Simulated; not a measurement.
Antifluorite Li2Te was calculated with LDA (plane waves, PAW).

Run with plane-wave cutoff 520 eV, 10×10×10 k mesh, Fermi–Dirac smearing 0.01 eV, scalar-relativistic PAW data made under PBE.

Computed points:

```csv
V (Å³/atom),E − E_lowest (meV/atom),P (GPa)
20.015,7.71,2.055
20.441,3.28,1.294
20.866,0.77,0.606
21.292,0.00,-0.017
21.718,0.81,-0.582
22.144,3.05,-1.093
22.570,6.58,-1.557
```

Problem. Estimate the bulk modulus and its pressure derivative from these points.

Solution. V0 = 21.280 Å³/atom, B0 = 29.7 GPa, B′ = 3.9 (fit to the energies at full precision).

Measured, for comparison: equilibrium volume per atom 23.06 Å³/atom (temperature not stated, no zero-point or thermal correction; as tabulated in Syrotyuk et al. (2015), arXiv:1510.06546). Computed less measured: equilibrium volume per atom -7.7 %.

Spin–orbit coupling is not included.

Static lattice: no zero-point or thermal effects.

Computing time: roughly 29 core-seconds.

The program is a code for electronic structure.
